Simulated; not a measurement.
A constructed model of the (000-1) surface of wurtzite AlN, N-terminated, 2x2 O adatom at T4 (bottom of the slab: 3 H on 4 bottom sites)

These are PBE (plane waves to 420 eV, PAW) values and carry that method's errors.

Slab: 44 atoms, 13.6 Å thick at the start with caps and adatoms (thin: gaps and levels are the slab's own); k 4x4x1, smearing 0.025 eV, dipole-corrected; 8 atoms held, the rest relaxed; start symmetry kept, larger cells not searched; spin-polarised, ending with about 1.0 μB a cell, a value that depends on the mesh; orders that need a larger cell were not tried, no spin-orbit, no U. The slab shows no gap on its mesh. It is one candidate, not shown to be the stable structure of the face.

The work function of the top face comes out as 6.22 eV and the energy released by relaxation is 2.80 eV. The cost is very roughly 30 core-minutes.
